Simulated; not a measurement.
BaTiO3: response to strain

The reference is BaTiO₃ (space group P4mm, No. 99; a = 3.9851 Å, c = 4.2043 Å). Axes: x, y, z lie along a, b, c of the conventional cell.

Strains are applied to the cell and any free atomic positions relax; under biaxial strain the out-of-plane vector relaxes too; under stress the whole cell relaxes.

Method: PBE, without spin-orbit coupling, earlier PAW set.

Notes on the quantities. energy relative to the base: free energy F.

| variant | band gap | volume per atom | smallest direct gap | energy relative to the base |
|---|---|---|---|---|
| base | 1.85 eV | 13.35 Å³ | 2.39 eV | 0 meV/atom |
| biaxial strain −4.36 %, plane normal [001], relaxed out of plane | … | … | … | … |
| biaxial strain −0.74 %, plane normal [001], relaxed out of plane | 1.87 eV | 13.35 Å³ | 2.47 eV | +1.0 meV/atom |
| biaxial strain +2.06 %, plane normal [001], relaxed out of plane | 1.80 eV | 13.49 Å³ | 2.20 eV | +8.2 meV/atom |
| biaxial strain +4.12 %, plane normal [001], relaxed out of plane | 1.74 eV | 13.73 Å³ | 2.02 eV | +32 meV/atom |
| isotropic strain +3.88 % | 1.74 eV | 14.97 Å³ | 2.29 eV | +60 meV/atom |
| uniaxial stress, 3 GPa compression along x | 1.87 eV | 13.35 Å³ | 2.45 eV | +2.1 meV/atom |
| uniaxial stress, 1 GPa compression along z | 1.84 eV | 13.23 Å³ | 2.32 eV | +0.6 meV/atom |

Complete the table.


- biaxial strain −4.36 %, plane normal [001], relaxed out of plane, band gap: 1.95 eV
- biaxial strain −4.36 %, plane normal [001], relaxed out of plane, volume per atom: 14.10 Å³
- biaxial strain −4.36 %, plane normal [001], relaxed out of plane, smallest direct gap: 2.70 eV
- biaxial strain −4.36 %, plane normal [001], relaxed out of plane, energy relative to the base: +27 meV/atom

Stability under load was not tested beyond the relaxation. All final runs are without spin polarisation.
